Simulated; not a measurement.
## Ge under a change: uniaxial strain ε_xx = +1.08 %

The parent structure is Ge in the diamond structure (space group Fd-3m, No. 227; a = 5.762 Å). Axes: x, y, z lie along the cube axes.

Modification: uniaxial strain ε_xx = +1.08 %, all other strain components held at zero; the atoms relax in the strained cell.

Method: PBE, PAW, cutoff 420 eV, no SOC, earlier PAW set. Γ-centred 14×14×14 mesh, Fermi–Dirac width 0.05 eV.

| quantity | base | changed | shift |
|---|---|---|---|
| volume per atom | 23.92 Å³ | 24.17 Å³ | +0.258 Å³ |
| space group | Fd-3m (No. 227) | I4_1/amd (No. 141) | – |
| shortest interatomic distance | 4.715 bohr | 4.732 bohr | +0.017 bohr |
| energy relative to the base (free energy F) | 0 meV/atom | +0.9 meV/atom | +0.9 meV/atom |
| pressure (mean of the normal stresses, compression positive) | 0.0 GPa | -0.6 GPa | -0.6 GPa |
| band gap | zero | zero | – |
| stress (xx, yy, zz, yz, xz, xy; compression positive) (rough) | – | (-1.1, -0.4, -0.4, 0.0, 0.0, 0.0) GPa | – |

Final structure:

```xyz
2
Lattice="0.0000 2.8811 2.8811 2.9122 0.0000 2.8811 2.9122 2.8811 0.0000" Properties=species:S:1:pos:R:3 pbc="T T T"
Ge     2.9122     2.8811     2.8811
Ge     4.3683     4.3217     4.3217
```

Cost of the whole job for the changed cell (relaxation, final SCF and bands): around 30 core-seconds (rough).

Without a gap, meshes like the base's 14×14×14 leave anisotropic stresses uncertain by several tenths of a GPa, and small strain energies with them. Whether these cells are dynamically stable was not tested. The zero or small gap of Ge can change with the level of theory.
